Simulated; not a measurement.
Start of a relaxation of zinc blende AlAs, (110) cell, strained to Ge +2.0% (held in plane at the lattice of Ge strained by +2 %) (the substrate's cell is 0.3 % off cubic on its mesh, so the two in-plane strains differ):

```yaml
crystal:
  lattice:
    - [4.15920, 0.00000, 0.00000]
    - [0.00000, 5.86566, 0.00000]
    - [0.00000, 0.00000, 3.98446]
  atoms:
    - { symbol: Al, position: [0.00000, 0.00000, 0.00000] }
    - { symbol: As, position: [0.50000, 0.25000, 0.00000] }
    - { symbol: Al, position: [0.50000, 0.50000, 0.50000] }
    - { symbol: As, position: [0.00000, 0.75000, 0.50000] }
```

Computed with PBE (plane waves to 420 eV, PAW). No spin–orbit coupling. Its k-point mesh 8×5×8, Fermi–Dirac width 0.01 eV.

Held fixed: cell quantities a, b, angles; free forces relaxed under 0.01 eV/Å.

**Question.** What does it relax into, and how much energy is released?

**Answer.** The energy falls by 0.008 eV, and the end has space group Imm2, which the start had and the run cannot lower.

```yaml
crystal:
  lattice:
    - [4.15920, 0.00000, 0.00000]
    - [0.00000, 5.86566, 0.00000]
    - [0.00000, 0.00000, 3.99897]
  atoms:
    - { symbol: Al, position: [0.00000, 0.00239, 0.00000] }
    - { symbol: As, position: [0.50000, 0.24761, 0.00000] }
    - { symbol: Al, position: [0.50000, 0.50239, 0.50000] }
    - { symbol: As, position: [0.00000, 0.74761, 0.50000] }
```
